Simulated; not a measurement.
Take TaN in the rock salt structure (space group Fm-3m, No. 225; relaxed with 0.1 eV smearing) as the base.

```
TaN
1.0
    0.00000     2.20825     2.20825
    2.20825     0.00000     2.20825
    2.20825     2.20825     0.00000
N Ta
1 1
Cartesian
  0.00000   0.00000   0.00000
  2.20825   2.20825   2.20825
```

Cartesian axes are those of the cell as printed.

Calculations: PBE, no SOC, earlier PAW set.

Now apply this change: the cell is stretched by 2.20 % along x with no lateral relaxation; the atoms relax in the strained cell.

Predict the stress tensor and what it implies for the stiffness.

Stress of the strained cell less that of the base (GPa, compression positive):
```
  -13.4     0.0     0.0
    0.0    -3.0     0.0
    0.0     0.0    -3.0
```

Then −Δσ_ii/ε with ε = 0.0220 gives secant stiffness values (nonlinear terms included at this strain): C11 ≈ 608 GPa, C12 ≈ 136 GPa and C13 ≈ 136 GPa.

As a check, the harmonic strain energy −½ V₀ Δσ:ε is 9.9 meV/atom; the computed energy rise is 11 meV/atom.

Whether these cells are dynamically stable was not tested. All final runs are without spin polarisation. This is not the structure that TaN has at room temperature and ambient pressure.
